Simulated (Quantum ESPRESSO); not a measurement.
## Worked example: self-consistent single point of BeS (F-43m, 2 atoms in the cell) in Quantum ESPRESSO

Method of the run: PBE, SSSP 1.1.2 efficiency (PBE) pseudopotentials (plane waves; Quantum ESPRESSO).

The input file:

```fortran
&control
  calculation = 'scf',
  prefix = 'scf',
  outdir = './out',
  pseudo_dir = './',
  tprnfor = .true.,
  tstress = .true.,
/
&system
  ibrav = 0,
  nat = 2,
  ntyp = 2,
  ecutwfc = 40,
  ecutrho = 320,
  occupations = 'fixed',
  nbnd = 9,
/
&electrons
  conv_thr = 1.0e-11,
/
ATOMIC_SPECIES
Be     9.0122  be_pbe_v1.4.uspp.F.UPF
S     32.0600  s_pbe_v1.4.uspp.F.UPF
ATOMIC_POSITIONS angstrom
Be    0.000000000    0.000000000    0.000000000
S     3.593916000    3.593916000    3.593916000
K_POINTS automatic
8 8 8  0 0 0
CELL_PARAMETERS angstrom
   0.000000000     2.395944000     2.395944000
   2.395944000     0.000000000     2.395944000
   2.395944000     2.395944000     0.000000000
```

The program printed (abridged):

```
     Message from routine setup:
     using ibrav=0 with symmetry is DISCOURAGED, use correct ibrav instead
     G-vector sticks info
     --------------------
     sticks:   dense  smooth     PW     G-vecs:    dense   smooth      PW
     Sum         913     451    151                18053     6375    1211

     bravais-lattice index     =            0
     lattice parameter (alat)  =       6.4031  a.u.
     unit-cell volume          =     185.6336 (a.u.)^3
     number of atoms/cell      =            2
     number of atomic types    =            2
     number of electrons       =        10.00
     number of Kohn-Sham states=            9
     kinetic-energy cutoff     =      40.0000  Ry
     charge density cutoff     =     320.0000  Ry
     scf convergence threshold =      1.0E-11
     mixing beta               =       0.7000
     number of iterations used =            8  plain     mixing
     Exchange-correlation=  SLA  PW   PBX  PBC
                           (   1   4   3   4   0   0   0)

     crystal axes: (cart. coord. in units of alat)
               a(1) = (   0.000000   0.707107   0.707107 )
               a(2) = (   0.707107   0.000000   0.707107 )
               a(3) = (   0.707107   0.707107   0.000000 )

     reciprocal axes: (cart. coord. in units 2 pi/alat)
               b(1) = ( -0.707107  0.707107  0.707107 )
               b(2) = (  0.707107 -0.707107  0.707107 )
               b(3) = (  0.707107  0.707107 -0.707107 )

     ./be_pbe_v1.4.uspp.F.UPF
     Pseudo is Ultrasoft, Zval =  4.0
     Using radial grid of  769 points,  6 beta functions with:
     Q(r) pseudized with 10 coefficients,  rinner =    1.000   1.000   1.000
                                                       1.000   1.000

     ./s_pbe_v1.4.uspp.F.UPF
     Pseudo is Ultrasoft + core correction, Zval =  6.0
     Using radial grid of  907 points,  6 beta functions with:
     Q(r) pseudized with  8 coefficients,  rinner =    1.300   1.300   1.300
                                                       1.300   1.300

     atomic species   valence    mass     pseudopotential
     Be                4.00     9.01220     Be( 1.00)
     S                 6.00    32.06000     S ( 1.00)

     24 Sym. Ops. (no inversion) found

   Cartesian axes

     site n.     atom                  positions (alat units)
         1        Be     tau(   1) = (   0.0000000   0.0000000   0.0000000  )
         2        S      tau(   2) = (   1.0606602   1.0606602   1.0606602  )

     number of k points=    29
                       cart. coord. in units 2pi/alat
        k(    1) = (   0.0000000   0.0000000   0.0000000), wk =   0.0039062
        k(    2) = (   0.0883883   0.0883883  -0.0883883), wk =   0.0312500
        k(    3) = (   0.1767767   0.1767767  -0.1767767), wk =   0.0312500
   [... 26 lines left out ...]

     Dense  grid:    18053 G-vectors     FFT dimensions: (  40,  40,  40)

     Smooth grid:     6375 G-vectors     FFT dimensions: (  25,  25,  25)

     Initial potential from superposition of free atoms

     starting charge       9.9998, renormalised to      10.0000

     Self-consistent Calculation

     iteration #  1     ecut=    40.00 Ry     beta= 0.70
     Davidson diagonalization with overlap
     ethr =  1.00E-02,  avg # of iterations =  3.9

     Threshold (ethr) on eigenvalues was too large:
     Diagonalizing with lowered threshold

     Davidson diagonalization with overlap
     ethr =  4.52E-04,  avg # of iterations =  1.8

     total energy              =     -52.49632180 Ry
     estimated scf accuracy    <       0.04604088 Ry

     iteration #  2     ecut=    40.00 Ry     beta= 0.70
     Davidson diagonalization with overlap
     ethr =  4.60E-04,  avg # of iterations =  1.1

     total energy              =     -52.49967347 Ry
     estimated scf accuracy    <       0.00203729 Ry

     iteration #  3     ecut=    40.00 Ry     beta= 0.70
     Davidson diagonalization with overlap
     ethr =  2.04E-05,  avg # of iterations =  4.4

     total energy              =     -52.50001601 Ry
     estimated scf accuracy    <       0.00019396 Ry

   [... 3 blocks of this kind left out ...]

     iteration #  7     ecut=    40.00 Ry     beta= 0.70
     Davidson diagonalization with overlap
     ethr =  1.90E-11,  avg # of iterations =  2.9

     total energy              =     -52.50006087 Ry
     estimated scf accuracy    <          3.1E-11 Ry

     iteration #  8     ecut=    40.00 Ry     beta= 0.70
     Davidson diagonalization with overlap
     ethr =  3.05E-13,  avg # of iterations =  4.2

     End of self-consistent calculation

          k = 0.0000 0.0000 0.0000 (   821 PWs)   bands (ev):

   -92.7589  -7.9984   5.9381   5.9381   5.9381  11.5827  11.5827  11.5827
    12.1394

          k = 0.0884 0.0884-0.0884 (   803 PWs)   bands (ev):

   -92.7588  -7.8126   4.6958   5.7273   5.7273  11.6149  11.9545  11.9545
    13.3657

   [... 27 blocks of this kind left out ...]

     highest occupied, lowest unoccupied level (ev):     5.9381    8.9669

!    total energy              =     -52.50006087 Ry
     estimated scf accuracy    <          6.0E-12 Ry

     The total energy is the sum of the following terms:
     one-electron contribution =     -16.18864966 Ry
     hartree contribution      =       7.88353528 Ry
     xc contribution           =     -13.61572284 Ry
     ewald contribution        =     -30.57922364 Ry

     convergence has been achieved in   8 iterations

     Forces acting on atoms (cartesian axes, Ry/au):

     atom    1 type  1   force =    -0.00000000    0.00000000   -0.00000000
     atom    2 type  2   force =     0.00000000    0.00000000    0.00000000

     Total force =     0.000000     Total SCF correction =     0.000000

          total   stress  (Ry/bohr**3)                   (kbar)     P=       52.93
   0.00035983  -0.00000000   0.00000000           52.93       -0.00        0.00
  -0.00000000   0.00035983  -0.00000000           -0.00       52.93       -0.00
   0.00000000  -0.00000000   0.00035983            0.00       -0.00       52.93

   JOB DONE.
```

The run converged in 8 iterations.

The starting cell comes from a database of computed structures (which also holds hypothetical and non-ambient phases and stackings), without a prior relaxation at this level. Its lattice was rescaled by a random factor within 2.5 % of one. With a pressure of about 5 GPa the cell is away from its equilibrium volume at this level.
